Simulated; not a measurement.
Results of PBE-D4 (PAW) for SnF4 (I4/mmm, No. 139).

Run with plane-wave cutoff 500 eV, scalar-relativistic PAW data made under PBE.

Computed at the level's own relaxed cell.

**Question.** Estimate the equilibrium volume per atom, lattice parameter a and lattice parameter c that the calculation returns.

**Answer.** 
- equilibrium volume per atom = 13.88 Å³/atom
- lattice parameter a = 4.136 Å
- lattice parameter c = 8.112 Å

Note: the volume lies 7 % above that of the published cell.

Spin–orbit coupling is not included.

The computed numbers hold no vibrational or temperature effects.
